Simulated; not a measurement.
A working input for DyCo3B2 (P6/mmm, 6 atoms in the cell) (DFT, PBEsol, plane waves, default PAW files made with PBE):

Input:
```yaml
crystal:
  lattice:
    - [5.065000, 0.000000, 0.000000]
    - [-2.532500, 4.386419, 0.000000]
    - [0.000000, 0.000000, 3.005000]
  atoms:
    - { symbol: Co, position: [0.500000, 0.000000, 0.500000], spin: 3.0 }
    - { symbol: Co, position: [0.500000, 0.500000, 0.500000], spin: 3.0 }
    - { symbol: Co, position: [0.000000, 0.500000, 0.500000], spin: 3.0 }
    - { symbol: B, position: [0.333333, 0.666667, 0.000000] }
    - { symbol: B, position: [0.666667, 0.333333, 0.000000] }
    - { symbol: Dy, position: [0.000000, 0.000000, 0.000000], spin: 5.0 }
basis:
  ecutwfc: 420.0 eV
kpoints:
  mp_grid:
    grid: [4, 4, 6]
hamiltonian:
  xc: pbesol
  pseudopotentials:
    kind: paw
magnetization:
  spin_polarized: true
scf:
  occupations:
    method: gaussian
    width: 0.136 eV
output:
  forces: true
  eigenvalues: true
  stress: true
```

The run converged in 29 iterations: free energy E − TS (on the zero of these files) -26083.7767 eV; Fermi level (on the code's own zero) 16.92 eV; pressure -13.22 GPa; size of the cell's spin moment 5.32 μB. Each of these slips is then made, one at a time:

(1)
```diff
-    - { symbol: Co, position: [0.500000, 0.000000, 0.500000], spin: 3.0 }
+    - { element: Co, position: [0.500000, 0.000000, 0.500000], spin: 3.0 }
```

(2)
```diff
+  max_iter: 40
+  convergence:
+    dr2_threshold: 1.0e-22 eV
```

(3)
```diff
-    - { symbol: Co, position: [0.500000, 0.000000, 0.500000], spin: 3.0 }
-    - { symbol: Co, position: [0.500000, 0.500000, 0.500000], spin: 3.0 }
-    - { symbol: Co, position: [0.000000, 0.500000, 0.500000], spin: 3.0 }
-    - { symbol: B, position: [0.333333, 0.666667, 0.000000] }
-    - { symbol: B, position: [0.666667, 0.333333, 0.000000] }
-    - { symbol: Dy, position: [0.000000, 0.000000, 0.000000], spin: 5.0 }
+    - { symbol: Co, position_ang: [0.500002, 0.000000, 0.499999], spin: 3.0 }
+    - { symbol: Co, position_ang: [0.500002, 0.499999, 0.499999], spin: 3.0 }
+    - { symbol: Co, position_ang: [0.000000, 0.499999, 0.499999], spin: 3.0 }
+    - { symbol: B, position_ang: [0.333333, 0.666666, 0.000000] }
+    - { symbol: B, position_ang: [0.666665, 0.333333, 0.000000] }
+    - { symbol: Dy, position_ang: [0.000000, 0.000000, 0.000000], spin: 5.0 }
```

Q: What happens in each case?

A: 
(1) A keyword that the program does not know. The program stopped before any SCF iteration.
```
Error: YAML parse error: error: line 7 column 9: unknown field `element`, expected one of symbol, position, position_ang, spin, spin_axis, wyckoff
 --> <input>:7:9
  |
5 |     - [0.000000, 0.000000, 3.005000]
6 |   atoms:
7 |     - { element: Co, position: [0.500000, 0.000000, 0.500000], spin: 3.0 …
  |         ^ unknown field `element`, expected o [...]
```

(2) A threshold far tighter than needed, beside a limit on iterations. The run ended unconverged after 40 iterations.
```
did not converge after 40 iterations: dr2 = 2.74e-18 (threshold 1.00e-22), under the density mixer `msr1`, which `scf.mixing.algorithm: auto` chose by the deck's other keys (type `scf.mixing.algorithm: msr1` to keep it); raise `scf.max_iter`, which need not help a stalled SCF, or adjust the mixing (`scf.mixing`) or, under a smearing, its width (`sc [...]
```

(3) Fractional and Cartesian coordinates mixed up. The run ended without a result after 23 iterations.
```
refused after 23 iterations: one_centre_occupation = 1.62e1 (threshold 2.00e0); read on the Co atom at site 2 (counted from 0), in its partial waves of l = 1. The loop had accepted its state. The figure is how many electrons the atom's PAW partial-wave expansion lays in one spin orbital inside its sphere. Of a state that the partial waves describe, [...]
```

The starting cell comes from a database of published, mostly measured structures (it also holds non-ambient and calculated ones), without a prior relaxation at this level. The starting moments on Co and Dy are all parallel; an antiparallel start was not tried here. With U or open f shells several self-consistent states can exist. The f electrons are in the valence without U or exact exchange, which can misplace them near the Fermi level. Spin-orbit terms, which matter for f shells, are left out. In the base run, with a pressure of about -13 GPa the cell is away from its equilibrium volume at this level. The program's pressure includes its estimate of the finite-basis (Pulay) stress. Without a gap this mesh is coarse (it stands for a supercell whose shortest vector is 18 Å).

Left out of this page: 4 runs of the series with a known weakness of the program.
